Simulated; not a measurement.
A structure of TaSe2 on WTe2 (WTe2 trigonal-prismatic (1H), a metastable form; TaSe2 trigonal-prismatic (1H); facing Se atop Te, which symmetry holds and which is mostly a maximum against sliding; layers strained to one cell) off equilibrium:

```
CELL_PARAMETERS angstrom
      3.51016     0.00000     0.00000
     -1.75508     3.03989     0.00000
      0.00000     0.00000    28.08000
ATOMIC_POSITIONS crystal
  Te 0.66667 0.33333 0.32051
  W  0.33333 0.66667 0.38497
  Te 0.66667 0.33333 0.44943
  Se 0.66667 0.33333 0.55983
  Ta 0.33333 0.66667 0.61966
  Se 0.66667 0.33333 0.67949
```

Level of theory: PBE+D3(BJ) (plane waves to 420 eV, PAW). Spin–orbit coupling is left out; the runs are not spin-polarised. Its k-point mesh 15×15×1, Fermi–Dirac width 0.05 eV. A dipole correction is on.

Task: What forces act on the atoms (eV/Å, in the order given)?

Result: 
```
atom     Fx     Fy      Fz
----  -----  -----  ------
Te1   0.000  0.000  -0.229
W2    0.000  0.000  -0.044
Te3   0.000  0.000  -0.547
Se4   0.000  0.000   1.255
Ta5   0.000  0.000  -0.311
Se6   0.000  0.000  -0.124
```
